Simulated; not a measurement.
## Step by step: formation energy of LiBH3F (Cm) from the elements

Consider the formation energy of LiBH3F (Cm) from the elements. Reaction: B (R-3m) + Li (bcc) + 1/2 F2 (gas) + 3/2 H2 (gas) → LiBH3F (Cm). The sign is products less reactants. The value is per atom of the solid.

LiBH3F (Cm), 48 atoms in the primitive cell; this is a cell from a database of computed structures that this text hasn't matched to a measured one. Conventional cell (C-centred, twice the primitive one): a = 16.094 Å, b = 8.103 Å, c = 7.103 Å, α = γ = 90.00°, β = 104.54°.

Setting: static, neutral cells (PAW) whose structures rest at the PBE+D3(BJ) level. The program runs with its default PAW set. Larger cells are relaxed from a start prepared with the learned potential CHGNet, on a coarser mesh till forces fall under 0.03 eV/Å, which some starts already meet.

Total energies of the cells in eV, at zero smearing width. They compare only within one column; the weights balance every element.

| cell | atoms | weight | PBE+D3(BJ) |
|---|---|---|---|
| LiBH3F (Cm) | 48 | +3/2 | -9757.21553 |
| B (R-3m) | 12 | −1 | -1873.46252 |
| Li (bcc) | 1 | −12 | -204.86466 |
| F2 (gas) | 2 | −6 | -1611.19155 |
| H2 (gas) | 2 | −18 | -31.74691 |

PBE+D3(BJ): 3/2 × (-9757.21553) − (-1873.46252) − 12 × (-204.86466) − 6 × (-1611.19155) − 18 × (-31.74691) = -65.391 eV; dividing by 72 atoms gives -0.91 eV/atom.

What follows from the PBE+D3(BJ) value: A formula unit of LiBH3F has 6 atoms, so it forms with -0.9082 × 6 = -5.449 eV, or -525.7 kJ/mol at 96.485 kJ/mol per eV.
